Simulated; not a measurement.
## Computed paths: La vacancy in LaNbO4 (C2/c), charge state -3

Consider La vacancy in LaNbO4 (C2/c), charge state -3. These are PBE, PAW (plane waves to 420 eV) values and carry that method's errors.

Settings: 96 host sites, the relaxed PBE lattice, the Γ point alone, smearing 0.01 eV, spin-restricted, no image-charge correction. The relaxed host cell is almost tetragonal in shape, close to the high-temperature scheelite form rather than the clearly monoclinic room-temperature fergusonite. Energies are static. Spin-orbit coupling is left out. The charge state is imposed; whether it is stable for some Fermi level was not computed. Forms of the defect that were not tried may lie lower.

Barriers: single points on a 2×2×2 k-point mesh shifted by half a step at the bands' geometries.

```json
[
 {"Route": "a nearby La atom hops onto the vacant site", "Start site over the lowest site run (eV)": "0.00", "Hop (Å)": "3.77", "Forward barrier (eV)": "2.11", "Backward barrier (eV)": "2.11", "Neighbours at the start": "O at 2.41, O at 2.43, O at 2.49, O at 2.51, 2 O at 2.56, O at 2.58, O at 2.65 Å", "Neighbours at the saddle": "2 O at 2.21, O at 2.49, O at 2.50 Å", "Saddle order": "inconclusive, on a symmetry element", "Forward, on the band's own sampling (eV)": "2.12"},
 {"Route": "a nearby La atom hops onto the vacant site", "Start site over the lowest site run (eV)": "0.00", "Hop (Å)": "3.76", "Forward barrier (eV)": "2.12", "Backward barrier (eV)": "2.12", "Neighbours at the start": "O at 2.41, O at 2.43, O at 2.49, O at 2.51, 2 O at 2.56, O at 2.57, O at 2.65 Å", "Neighbours at the saddle": "2 O at 2.21, 2 O at 2.49 Å", "Saddle order": "inconclusive, on a symmetry element", "Forward, on the band's own sampling (eV)": "2.12"}
]
```

Paths come from nudged elastic bands with a climbing image.  A band can be held on a symmetry element, so unchecked saddle points there may be too high.
